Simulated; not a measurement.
A structure of hcp Zr (0 0 1) on wurtzite AlN (0 0 1) (film strained to the substrate, started from cuts of the bulks and a machine-learned relaxation; slabs Al6N6 and Zr4, which can lie off the formulas) off equilibrium:

```yaml
crystal:
  lattice:
    - [3.13025, 0.00000, 0.04524]
    - [1.56513, 2.71088, 0.01419]
    - [0.52487, 1.04669, 26.14743]
  atoms:
    - { symbol: Al, position: [0.40968, 0.27043, 0.04121] }
    - { symbol: Al, position: [0.72876, 0.58701, 0.13900] }
    - { symbol: N, position: [0.39757, 0.26065, 0.11867] }
    - { symbol: N, position: [0.72457, 0.56606, 0.21232] }
    - { symbol: Al, position: [0.38881, 0.22479, 0.23563] }
    - { symbol: Al, position: [0.71562, 0.52368, 0.33112] }
    - { symbol: N, position: [0.38460, 0.19854, 0.30824] }
    - { symbol: N, position: [0.70843, 0.49264, 0.40399] }
    - { symbol: Al, position: [0.37261, 0.15101, 0.42629] }
    - { symbol: Al, position: [0.69463, 0.43927, 0.52234] }
    - { symbol: N, position: [0.36360, 0.11497, 0.49908] }
    - { symbol: N, position: [0.68672, 0.41064, 0.59414] }
    - { symbol: Zr, position: [0.34483, 0.05785, 0.63864] }
    - { symbol: Zr, position: [0.90910, 0.60537, 0.74620] }
    - { symbol: Zr, position: [0.18885, 0.91994, 0.84848] }
    - { symbol: Zr, position: [0.81774, 0.58685, 0.95137] }
```

The numbers are results of PBE (plane waves to 420 eV, PAW), not measurements. Spin–orbit coupling is left out; the runs are not spin-polarised. Its k-point mesh 11×11×1, Fermi–Dirac width 0.05 eV.

### Question
What forces act on the atoms (eV/Å, in the order given), and what is the pressure?

### Answer
```
atom      Fx      Fy      Fz
----  ------  ------  ------
Al1    0.181  -0.033   0.628
Al2    0.021  -0.006   0.499
N3     0.030  -0.082  -1.383
N4    -0.022  -0.016   0.145
Al5    0.003  -0.023  -0.353
Al6   -0.023  -0.027  -0.105
N7    -0.019  -0.005   0.182
N8    -0.005  -0.002  -0.112
Al9   -0.025  -0.028   0.101
Al10   0.005   0.022  -0.404
N11    0.025   0.025   0.260
N12   -0.003   0.000   1.963
Zr13  -0.165  -0.072  -1.527
Zr14   0.125   0.094  -0.079
Zr15   0.036   0.017  -0.071
Zr16  -0.164   0.137   0.257
```

Pressure: 1.92 GPa.
